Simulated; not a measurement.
Base system: Mg₂Ge in the anti-fluorite structure (space group Fm-3m, No. 225).

```yaml
crystal:
  lattice:
    - [0.00000, 3.21059, 3.21059]
    - [3.21059, 0.00000, 3.21059]
    - [3.21059, 3.21059, 0.00000]
  atoms:
    - { symbol: Ge, position: [0.00000, 0.00000, 0.00000] }
    - { symbol: Mg, position: [0.25000, 0.25000, 0.25000] }
    - { symbol: Mg, position: [0.75000, 0.75000, 0.75000] }
```

Cartesian axes are those of the cell as printed.

Computed with plane-wave PAW DFT at the PBE level (unnamed code 420 eV), without spin-orbit coupling.

Free-standing slabs (3 atom(s) a layer) normal to [111] with 15 Å of vacuum; in-plane cell held at bulk.

One change was made to it. Results:

The valence-band top at Γ (three highest levels, from the VBM) goes from 0.00, 0.00, 0.00 eV to 0.00, 0.00, -2.09 eV; the band gap grows by 0.44 eV, from 0.17 eV to 0.61 eV; the gap character comes out as direct at Γ.

Name the change that was made.
A) 5 layers
B) 1 layer
C) 3 layers

B, 1 layer. For comparison, the band gap in the other runs: 3 layers gives 0.53 eV; 5 layers gives 0.37 eV.

Whether these cells are dynamically stable was not tested. The zero or small gap of Mg2Ge can change with the level of theory. Labels are those of the standard path for the cell's own space group.
